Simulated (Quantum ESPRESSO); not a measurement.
Output of a Quantum ESPRESSO run (abridged):

```
     G-vector sticks info
     --------------------
     sticks:   dense  smooth     PW     G-vecs:    dense   smooth      PW
     Sum        2793    1399    391               139507    49287    7287

     bravais-lattice index     =            9
     lattice parameter (alat)  =      11.5117  a.u.
     unit-cell volume          =    1032.2542 (a.u.)^3
     number of atoms/cell      =           16
     number of atomic types    =            3
     number of electrons       =        94.00
     number of Kohn-Sham states=           56
     kinetic-energy cutoff     =      50.0000  Ry
     charge density cutoff     =     400.0000  Ry
     scf convergence threshold =      1.0E-10
     mixing beta               =       0.3000
     number of iterations used =            8  plain     mixing
     Exchange-correlation= SLA  PW   PSX  PSC
                           (   1   4  10   8   0   0   0)
     Hubbard projectors: atomic
     Hubbard parameters of DFT+U (Dudarev formulation) in eV:
     U(Cr-3d) =  3.7000

     crystal axes: (cart. coord. in units of alat)
               a(1) = (   0.500000   0.661148   0.000000 )
               a(2) = (  -0.500000   0.661148   0.000000 )
               a(3) = (   0.000000   0.000000   1.023461 )

     reciprocal axes: (cart. coord. in units 2 pi/alat)
               b(1) = (  1.000000  0.756260 -0.000000 )
               b(2) = ( -1.000000  0.756260  0.000000 )
               b(3) = (  0.000000 -0.000000  0.977077 )

     ./li_pbesol_v1.4.uspp.F.UPF
     Pseudo is Ultrasoft, Zval =  3.0
     Using radial grid of  751 points,  5 beta functions with:
     Q(r) pseudized with 10 coefficients,  rinner =    1.150   1.150   1.150

     ./cr_pbesol_v1.5.uspp.F.UPF
     Pseudo is Ultrasoft + core correction, Zval = 14.0
     Using radial grid of  857 points,  6 beta functions with:
     Q(r) pseudized with  8 coefficients,  rinner =    0.950   0.950   0.950
   [... lines left out ...]

     Dense  grid:   139507 G-vectors     FFT dimensions: (  64,  64,  80)

     Smooth grid:    49287 G-vectors     FFT dimensions: (  45,  45,  54)

     Initial potential from superposition of free atoms

     starting charge      89.2951, renormalised to      94.0000

     negative rho (up, down):  8.464E-04 5.419E-04

     HUBBARD ENERGY =    0.2959  (Ry)

     STARTING HUBBARD OCCUPATIONS:

     =================== HUBBARD OCCUPATIONS ===================
     ------------------------ ATOM    7 ------------------------
     Tr[ns(  7)] (up, down, total) =   3.40000  0.00000  3.40000
     Atomic magnetic moment for atom   7 =   3.40000
     SPIN  1
     eigenvalues:
       0.680  0.680  0.680  0.680  0.680
     SPIN  2
     eigenvalues:
       0.000  0.000  0.000  0.000  0.000
     ------------------------ ATOM    8 ------------------------
     Tr[ns(  8)] (up, down, total) =   3.40000  0.00000  3.40000
     Atomic magnetic moment for atom   8 =   3.40000
     SPIN  1
     eigenvalues:
       0.680  0.680  0.680  0.680  0.680
     SPIN  2
     eigenvalues:
       0.000  0.000  0.000  0.000  0.000

     Number of occupied Hubbard levels =    6.8000

     Atomic wfc used for Hubbard projectors are NOT orthogonalized
     Self-consistent Calculation

     iteration #  1     ecut=    50.00 Ry     beta= 0.30
     Davidson diagonalization with overlap

---- Real-time Memory Report at c_bands before calling an iterative solver
           513 MiB given to the printing process from OS
           227 MiB allocation reported by mallinfo(arena+hblkhd)
------------------
     ethr =  1.00E-02,  avg # of iterations =  3.1

     =================== HUBBARD OCCUPATIONS ===================
     ------------------------ ATOM    7 ------------------------
     Tr[ns(  7)] (up, down, total) =   1.92002  0.71428  2.63431
     Atomic magnetic moment for atom   7 =   1.20574
     SPIN  1
     eigenvalues:
       0.199  0.267  0.295  0.334  0.826
     SPIN  2
     eigenvalues:
       0.084  0.104  0.132  0.171  0.224
     ------------------------ ATOM    8 ------------------------
     Tr[ns(  8)] (up, down, total) =   1.92002  0.71428  2.63431
     Atomic magnetic moment for atom   8 =   1.20574
     SPIN  1
     eigenvalues:
       0.199  0.267  0.295  0.334  0.826
     SPIN  2
   [... lines left out ...]

     negative rho (up, down):  1.775E-04 3.504E-03

     HUBBARD ENERGY =    0.5806  (Ry)

     Magnetic moment per site  (integrated on atomic sphere of radius R)
     atom   1 (R=0.137)  charge=  2.1455  magn= -0.0010
     atom   2 (R=0.137)  charge=  2.1455  magn= -0.0010
     atom   3 (R=0.137)  charge=  2.1455  magn= -0.0010
     atom   4 (R=0.137)  charge=  2.1455  magn= -0.0010
     atom   5 (R=0.137)  charge=  2.1037  magn=  0.0026
     atom   6 (R=0.137)  charge=  2.1037  magn=  0.0026
     atom   7 (R=0.118)  charge= 10.0827  magn=  0.9647
     atom   8 (R=0.118)  charge= 10.0827  magn=  0.9647
     atom   9 (R=0.118)  charge=  4.7979  magn= -0.0153
     atom  10 (R=0.118)  charge=  4.7979  magn= -0.0153
     atom  11 (R=0.118)  charge=  4.7979  magn= -0.0153
     atom  12 (R=0.118)  charge=  4.7979  magn= -0.0153
     atom  13 (R=0.118)  charge=  4.7873  magn= -0.0901
     atom  14 (R=0.118)  charge=  4.7873  magn= -0.0901
     atom  15 (R=0.118)  charge=  4.7850  magn= -0.0860
     atom  16 (R=0.118)  charge=  4.7850  magn= -0.0860
     End of self-consistent calculation

 ------ SPIN UP ------------

          k = 0.0000 0.0000 0.0000 (  6135 PWs)   bands (ev):

   -67.5685 -67.5685 -39.1627 -39.1627 -39.0419 -39.0403 -38.8978 -38.8956
   -38.0504 -38.0498 -37.5109 -37.5037 -37.5009 -37.4948 -12.3946 -11.7501
   -11.5796 -11.5213 -11.4427 -11.2978 -11.1917 -11.0000  -0.2343   0.1646
     0.2915   0.5589   0.8016   0.8257   0.9899   0.9899   1.1149   1.2312
     1.5217   1.7800   1.8307   2.5565   2.8545   3.0877   3.1819   3.1905
     3.7309   3.8083   3.9208   4.2572   4.3060   4.4974   5.0222   5.0731
     6.1953   6.4986   7.0925   7.4019   7.4679   7.9666   8.8636   9.2572

     occupation numbers
     1.0000   1.0000   1.0000   1.0000   1.0000   1.0000   1.0000   1.0000
     1.0000   1.0000   1.0000   1.0000   1.0000   1.0000   1.0000   1.0000
     1.0000   1.0000   1.0000   1.0000   1.0000   1.0000   1.0000   1.0000
     1.0000   1.0000   1.0000   1.0000   1.0000   1.0000   1.0000   1.0000
     1.0000   1.0000   1.0000   1.0000   1.0000   1.0000   1.0000   1.0000
     1.0000   1.0000   1.0000   1.0000   1.0000   1.0000   1.0000   1.0000
     0.0000   0.0000   0.0000   0.0000   0.0000   0.0000   0.0000   0.0000

          k = 0.0000 0.0000 0.3257 (  6174 PWs)   bands (ev):

   -67.5685 -67.5685 -39.1627 -39.1627 -39.0415 -39.0407 -38.8973 -38.8962
   -38.0499 -38.0496 -37.5091 -37.5055 -37.4994 -37.4963 -12.2835 -12.0036
   -11.5021 -11.4628 -11.4186 -11.3200 -11.1450 -11.0492  -0.0981   0.2908
     0.4275   0.5003   0.7610   0.8125   0.9271   0.9614   0.9866   1.1720
     1.4336   1.4886   2.1586   2.7351   2.9777   3.2831   3.3218   3.5332
     3.6611   3.6770   3.8368   3.8416   4.0609   4.1763   4.9924   5.0041
     6.3025   6.4467   7.2051   7.3507   7.8016   8.2728   8.4917   8.9297

     occupation numbers
     1.0000   1.0000   1.0000   1.0000   1.0000   1.0000   1.0000   1.0000
     1.0000   1.0000   1.0000   1.0000   1.0000   1.0000   1.0000   1.0000
     1.0000   1.0000   1.0000   1.0000   1.0000   1.0000   1.0000   1.0000
     1.0000   1.0000   1.0000   1.0000   1.0000   1.0000   1.0000   1.0000
   [... lines left out ...]
     the Fermi energy is     5.8114 ev
!    total energy              =    -695.40487864 Ry
     total magnetization       =     2.00 Bohr mag/cell
     absolute magnetization    =     3.25 Bohr mag/cell
   [... lines left out ...]
     atom    5 type  1   force =     0.00000000    0.00251047   -0.00119980
     atom    6 type  1   force =     0.00000000   -0.00251047   -0.00119980
     atom    7 type  2   force =     0.00000000   -0.00007284    0.00756899
     atom    8 type  2   force =    -0.00000000    0.00007284    0.00756899
     atom    9 type  3   force =    -0.01524874   -0.00043017   -0.01201566
     atom   10 type  3   force =     0.01524874    0.00043017   -0.01201566
     atom   11 type  3   force =     0.01524874   -0.00043017   -0.01201566
     atom   12 type  3   force =    -0.01524874    0.00043017   -0.01201566
     atom   13 type  3   force =     0.00000000    0.02841692    0.00499755
     atom   14 type  3   force =     0.00000000   -0.02841692    0.00499755
     atom   15 type  3   force =     0.00000000    0.02874792    0.00611096
     atom   16 type  3   force =     0.00000000   -0.02874792    0.00611096

     Total force =     0.071237     Total SCF correction =     0.000005

     negative rho (up, down):  1.775E-04 3.504E-03
          total   stress  (Ry/bohr**3)                   (kbar)     P=      -73.97
  -0.00042861   0.00000000   0.00000000          -63.05        0.00        0.00
   0.00000000  -0.00068497   0.00000000            0.00     -100.76        0.00
   0.00000000   0.00000000  -0.00039501            0.00        0.00      -58.11

   JOB DONE.
```

**Question.** Reconstruct the input of this run.

**Answer.** Other spellings and defaults could give the same log, and not every line can be read from it. The input that was run (DFT, PBEsol+U, plane waves, GBRV 1.5 ultrasoft (PBESOL) pseudopotentials):

```fortran
&control
   calculation = 'scf'
   prefix = 'Li3CrO4'
   outdir = './out'
   pseudo_dir = './'
   verbosity = 'high'
   tprnfor = .true.
   tstress = .true.
/
&system
   ibrav = 9
   celldm(1) = 11.5116824279
   celldm(2) = 1.322296822572
   celldm(3) = 1.023461025786
   nat = 16
   ntyp = 3
   ecutwfc = 50
   ecutrho = 400
   occupations = 'smearing'
   smearing = 'gauss'
   degauss = 0.000734986
   nspin = 2
   starting_magnetization(2) = 0.214
/
&electrons
   conv_thr = 1e-10
   mixing_beta = 0.3
/
ATOMIC_SPECIES
Li     6.9400  li_pbesol_v1.4.uspp.F.UPF
Cr    51.9961  cr_pbesol_v1.5.uspp.F.UPF
O     15.9990  o_pbesol_v1.2.uspp.F.UPF
ATOMIC_POSITIONS crystal
Li   -0.2577900000    0.2587500000   -0.2488800000
Li   -0.7422100000    0.7412500000   -0.7488800000
Li   -0.7412500000    0.7422100000   -0.2488800000
Li   -0.2587500000    0.2577900000   -0.7488800000
Li   -0.7725000000    0.2275000000   -0.9863700000
Li   -0.2275000000    0.7725000000   -0.4863700000
Cr   -0.2475900000    0.7524100000   -0.9409900000
Cr   -0.7524100000    0.2475900000   -0.4409900000
O    -0.5254400000    0.0240600000   -0.2640900000
O    -0.4745600000    0.9759400000   -0.7640900000
O    -0.9759400000    0.4745600000   -0.2640900000
O    -0.0240600000    0.5254400000   -0.7640900000
O    -0.4545100000    0.5454900000   -0.0233400000
O    -0.5454900000    0.4545100000   -0.5233400000
O    -0.9603000000    0.0397000000   -0.5247500000
O    -0.0397000000    0.9603000000   -0.0247500000
K_POINTS automatic
3 3 3  0 0 0
HUBBARD {atomic}
U Cr-3d 3.7
```

The starting cell comes from a database of computed structures (which also holds hypothetical and non-ambient phases and stackings), without a prior relaxation at this level. Its lattice was rescaled by a random factor within 2.5 % of one. The magnetic order is the one reached from the typed start; others were not searched systematically. With U or open f shells several self-consistent states can exist. With a pressure of about -7 GPa the cell is away from its equilibrium volume at this level.
